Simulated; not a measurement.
# Sn on a Ta site (middle of the slab) in a 3x3 cell of the 1x1 (110) surface of bcc Ta

Method: PBE (plane waves to 420 eV, PAW).

Model: 36-atom slab, 6.8 Å thick at the start (thin: gaps and levels are the slab's own), 4x4x1 mesh, Fermi-Dirac 0.1 eV, dipole correction, 9 atoms held, the rest relaxed; start symmetry kept, larger cells not searched; no spin, no spin-orbit, no U.

```
Quantity                                                                                Value
----------------------------------------------------------------------------------  ---------
formation energy against beta tin, bcc Ta                                             0.44 eV
work function of the top face                                                         4.75 eV
change of the work function                                                         -0.009 eV
change of the step from the bottom to the top vacuum level, against the clean slab  -0.044 eV
energy released by relaxation                                                         0.19 eV
largest move (of Sn itself)                                                            0.16 Å
```
